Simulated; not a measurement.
Consider ZrO2 (space group P4_2/nmc, No. 137; a = 3.601 Å, c = 5.228 Å).

The other end (x = 1) is HfO$_{2}$ (space group P4_2/nmc, No. 137): 11.09 Å³/atom, gap 5.26 eV; this end may not be an ambient phase.

The values are results of r2SCAN (PAW, spin-orbit coupling left out), not measurements.

Before the change:

- Volume per atom: 11.30 Å³

One thing is altered: a fraction x = 0.25 of the Zr sites is given to Hf, ordered in a cell of 12 atoms (starting symmetry P-4m2) and fully relaxed.

Starting cell:

```xyz
12
Lattice="-3.5958 0.0000 0.0000 0.0000 -3.5958 0.0000 0.0000 0.0000 10.4401" Properties=species:S:1:pos:R:3 pbc="T T T"
Hf     0.0000     0.0000     0.0000
Zr     0.0000     0.0000     5.2200
Zr    -1.7979    -1.7979     2.6100
Zr    -1.7979    -1.7979     7.8300
O      0.0000    -1.7979     1.0273
O      0.0000    -1.7979     6.2473
O      0.0000    -1.7979     3.6373
O      0.0000    -1.7979     8.8573
O     -1.7979     0.0000     1.5828
O     -1.7979     0.0000     6.8028
O     -1.7979     0.0000     4.1928
O     -1.7979     0.0000     9.4128
```

How does this affect the volume per atom and gap character?

The volume per atom falls by 0.05 Å³ (11.30 Å³ → 11.25 Å³); the gap character (in this cell's own zone, which can be folded) amounts to indirect, M–Γ (55 % along) → Γ.

These are small ordered cells, not random alloys; other orderings at the same x differ. With Hf present, leaving out spin-orbit coupling can change the band edges. Stability against distortions was not tested. This is not the structure that ZrO2 has at room temperature and ambient pressure. This is not the structure that HfO2 has at room temperature and ambient pressure. k-point labels follow each cell's own Brillouin zone.
